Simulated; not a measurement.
Consider this model of liquid or glassy (it is in mid-quench) Si₂₄Ge₂₄. The frame is taken from the quench, at a set temperature of 1232 K (mean kinetic temperature of the ramp that ends there 1353 K), run with the CHGNet potential and a short-range wall. The volume is set by the preparation, not predicted. It is a model cell: composition and starting density were chosen by hand, and all elements were melted together. Levels lie close to the Fermi energy in this frame, and no moments were tried. The stretch lasted under a few ps.

```yaml
crystal:
  lattice:
    - [10.24744, 0.00000, 0.00000]
    - [0.00000, 10.24744, 0.00000]
    - [0.00000, 0.00000, 10.24744]
  atoms:
    - { symbol: Si, position: [0.37909, 0.95263, 0.23776] }
    - { symbol: Si, position: [0.03617, 0.98373, 0.75056] }
    - { symbol: Si, position: [0.87106, 0.00131, 0.38825] }
    - { symbol: Si, position: [0.89782, 0.46670, 0.22875] }
    - { symbol: Si, position: [0.26098, 0.52126, 0.34657] }
    - { symbol: Si, position: [0.68043, 0.19194, 0.31130] }
    - { symbol: Si, position: [0.31746, 0.17760, 0.23867] }
    - { symbol: Si, position: [0.15100, 0.64614, 0.70492] }
    - { symbol: Si, position: [0.78747, 0.76608, 0.01778] }
    - { symbol: Si, position: [0.67637, 0.87635, 0.51301] }
    - { symbol: Si, position: [0.08305, 0.39678, 0.86045] }
    - { symbol: Si, position: [0.98755, 0.75755, 0.19292] }
    - { symbol: Si, position: [0.49780, 0.73058, 0.87584] }
    - { symbol: Si, position: [0.02099, 0.83890, 0.95418] }
    - { symbol: Si, position: [0.23634, 0.98059, 0.69022] }
    - { symbol: Si, position: [0.10292, 0.94392, 0.20996] }
    - { symbol: Si, position: [0.27509, 0.82700, 0.01469] }
    - { symbol: Si, position: [0.03609, 0.55818, 0.07772] }
    - { symbol: Si, position: [0.40373, 0.94817, 0.86715] }
    - { symbol: Si, position: [0.70759, 0.10784, 0.53235] }
    - { symbol: Si, position: [0.34225, 0.77820, 0.65316] }
    - { symbol: Si, position: [0.08238, 0.56788, 0.49737] }
    - { symbol: Si, position: [0.70300, 0.32036, 0.70791] }
    - { symbol: Si, position: [0.53645, 0.27903, 0.52491] }
    - { symbol: Ge, position: [0.60255, 0.20846, 0.90035] }
    - { symbol: Ge, position: [0.06710, 0.04074, 0.49392] }
    - { symbol: Ge, position: [0.31283, 0.78454, 0.38260] }
    - { symbol: Ge, position: [0.01571, 0.16874, 0.23822] }
    - { symbol: Ge, position: [0.55397, 0.88505, 0.09155] }
    - { symbol: Ge, position: [0.35829, 0.51917, 0.76951] }
    - { symbol: Ge, position: [0.53012, 0.52463, 0.61790] }
    - { symbol: Ge, position: [0.80967, 0.36069, 0.97426] }
    - { symbol: Ge, position: [0.35643, 0.25838, 0.95756] }
    - { symbol: Ge, position: [0.44251, 0.05180, 0.51948] }
    - { symbol: Ge, position: [0.22519, 0.41543, 0.12985] }
    - { symbol: Ge, position: [0.69160, 0.09445, 0.11372] }
    - { symbol: Ge, position: [0.27119, 0.27447, 0.43280] }
    - { symbol: Ge, position: [0.48662, 0.60264, 0.35514] }
    - { symbol: Ge, position: [0.47585, 0.34436, 0.25725] }
    - { symbol: Ge, position: [0.38859, 0.56717, 0.03230] }
    - { symbol: Ge, position: [0.75048, 0.69835, 0.66878] }
    - { symbol: Ge, position: [0.89583, 0.16618, 0.92667] }
    - { symbol: Ge, position: [0.89701, 0.37648, 0.46741] }
    - { symbol: Ge, position: [0.93678, 0.84308, 0.61303] }
    - { symbol: Ge, position: [0.69902, 0.59962, 0.12901] }
    - { symbol: Ge, position: [0.94838, 0.58717, 0.81729] }
    - { symbol: Ge, position: [0.09984, 0.20631, 0.69544] }
    - { symbol: Ge, position: [0.88918, 0.62775, 0.38123] }
```

The numbers are results of PBE, scalar-relativistic without spin-orbit coupling (plane waves to 420 eV, PAW), not measurements. Sampling: one k-point at (1/4, 1/4, 1/4); Fermi-Dirac width 0.1 eV; no spin polarisation. One k-point is coarse where levels lie close to the Fermi energy, as here: forces can move by some tenths of an eV/Å on a denser mesh.

Q: What static pressure (without the ions' kinetic part) does the frame have on this sampling and cutoff?

A: -0.29 GPa

Q: List the forces that the calculation returns.

A: 
```tsv
atom	Fx	Fy	Fz
Si1	-0.64	0.10	-0.17
Si2	-2.08	0.23	2.98
Si3	-1.41	-0.28	-0.68
Si4	-1.11	-2.05	-1.10
Si5	-0.49	-0.31	0.41
Si6	-0.13	1.17	1.85
Si7	-0.59	-1.55	-2.04
Si8	0.36	-0.07	-0.62
Si9	1.21	2.02	-0.91
Si10	0.11	0.05	-0.57
Si11	0.13	-0.59	0.35
Si12	-1.08	-0.55	-0.03
Si13	0.31	0.13	-0.50
Si14	0.40	0.10	0.04
Si15	2.95	0.74	-0.66
Si16	1.37	0.22	-0.08
Si17	-0.61	-0.24	0.60
Si18	0.44	0.28	-1.06
Si19	0.06	0.58	-0.16
Si20	0.08	0.62	0.46
Si21	0.11	-0.41	-0.67
Si22	0.76	-0.49	-0.19
Si23	0.20	-0.16	-0.52
Si24	-0.31	0.47	-0.37
Ge25	-0.28	-0.35	-0.07
Ge26	1.44	0.34	-0.23
Ge27	-0.70	-0.36	0.97
Ge28	0.03	0.46	0.01
Ge29	0.62	-0.35	-0.43
Ge30	-1.33	-0.25	1.22
Ge31	1.53	-0.01	-1.20
Ge32	-0.96	3.05	0.71
Ge33	-0.30	0.14	0.31
Ge34	-0.27	-0.55	-0.08
Ge35	-0.79	-0.30	0.31
Ge36	0.26	-0.83	-1.64
Ge37	-0.32	0.68	1.82
Ge38	0.67	-0.19	0.25
Ge39	1.30	0.71	0.27
Ge40	0.67	0.90	-0.32
Ge41	-1.12	-0.77	0.23
Ge42	1.17	-2.74	-0.34
Ge43	0.21	-0.18	-0.16
Ge44	-0.25	-0.64	-1.28
Ge45	-0.89	-2.07	1.03
Ge46	-0.49	0.38	1.09
Ge47	0.53	0.90	-0.24
Ge48	-0.75	2.01	1.39
```
(forces in eV/Å)
